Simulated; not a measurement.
Consider Li₂O₂ (space group P6_3/mmc, No. 194; a = 3.1231 Å, c = 7.5647 Å; with O–O pairs, as in a peroxide).

The change: cell and atoms relaxed at a pressure of 3 GPa.

Levels (PAW): PBEsol (420 eV, no spin-orbit coupling); r2SCAN (500 eV, spin-orbit coupling left out); HSE06 (420 eV, no spin-orbit coupling).

One geometry, relaxed with PBEsol, under each level:

```json
[
 {"level": "PBEsol", "band gap": "2.25 eV", "lowest conduction level above the VBM at special points": "Γ 2.25 eV; M 3.12 eV; L 3.39 eV; A 3.44 eV", "pressure": "29.9 kbar"},
 {"level": "r2SCAN", "band gap": "2.96 eV", "lowest conduction level above the VBM at special points": "Γ 2.96 eV; M 3.85 eV; L 4.17 eV; A 4.20 eV", "pressure": "29.8 kbar"},
 {"level": "HSE06", "band gap": "4.58 eV", "lowest conduction level above the VBM at special points": "Γ 4.58 eV; M 5.53 eV; L 5.89 eV", "pressure": "–"}
]
```

Single points use the geometry relaxed with PBEsol. Their cutoffs differ, which shifts pressures a little. HSE06 was sampled on its mesh, a few special points and the semilocal edge points, so its gap is an upper bound. Load acts through the strain it causes; cell and atoms are relaxed under it. Stability against distortions was not tested.
